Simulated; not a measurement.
Here is the system:

Host crystal: rock-salt TiC, a metal or without a clear band gap (PBE).

End structure of F on the 1x1 (100) surface of rock-salt TiC (cut with top plane C + Ti), one in a 2x1 cell, started at the site 'top Ti':

```xyz
17
Lattice="6.1278 0.0000 0.0000 0.0000 3.0639 0.0000 0.0000 0.0000 25.5000" Properties=species:S:1:pos:R:3 pbc="T T T"
C      0.0000     0.0000     9.4610
C      3.0639     0.0000     9.4610
Ti     1.5320     1.5320     9.5815
Ti     4.5959     1.5320     9.5815
C      1.5320     1.5320    11.6665
C      4.5959     1.5320    11.6665
Ti     0.0000     0.0000    11.6842
Ti     3.0639     0.0000    11.6842
C      0.0000     0.0000    13.8223
C      3.0639     0.0000    13.8089
Ti     1.5601     1.5320    13.8525
Ti     4.5677     1.5320    13.8525
C      1.4870     1.5320    15.9939
C      4.6408     1.5320    15.9939
Ti     0.0000     0.0000    15.9182
Ti     3.0639     0.0000    16.2312
F      3.0639     0.0000    18.0135
```

Model: 17-atom slab, 6.6 Å thick at the start under the adsorbate (thin: gaps and levels are the slab's own), 5x10x1 mesh, Fermi-Dirac 0.1 eV, dipole correction, 8 atoms held, the rest relaxed; held to the start's symmetry, so lower structures may exist; no spin, no spin-orbit, no U, no dispersion correction. At the end it is bonded to Ti. In PBE it is, or lies within 0.03 eV of, the lowest of the starts that converged.

A negative adsorption energy means that the adsorbate is more stable on the surface than in its reference.

Q: Estimate the change of the work function that PBE returns for this input.

A: 2.71 eV

Q: What is the computed change of the step from the bottom to the top vacuum level, against the clean slab (PBE)?

A: 2.57 eV

Q: Predict the adsorption energy against ½ F2(g) from PBE.

A: -2.68 eV

Q: What is the computed work function of the top face (PBE)?

A: 7.16 eV
